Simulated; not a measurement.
**A computed series for TlBr: response to strain**

Start from TlBr in the CsCl type structure (space group Pm-3m, No. 221; a = 4.0532 Å).

Strains are applied to the cell and any free atomic positions relax.

Computed with PBE, scalar-relativistic without spin-orbit coupling.

```csv
isotropic strain (%),pressure (GPa)
-2,1.4
-1,0.6
0,0.0
0.5,-0.3
1,-0.5
1.5,?
2,-1.0
2.5,-1.2
3,-1.4
```

Fit P = P₀ − Bδ + Cδ² with δ = (1 + ε)³ − 1 to the rows shown and predict the withheld row.

Least squares on the printed values gives P₀ = 0.0 GPa, B = 20.0 GPa, C = 54.2 GPa (largest residual 0.0 GPa); this predicts -0.8 GPa, and the run gives -0.8 GPa, in agreement.

No phonon test of stability was made.
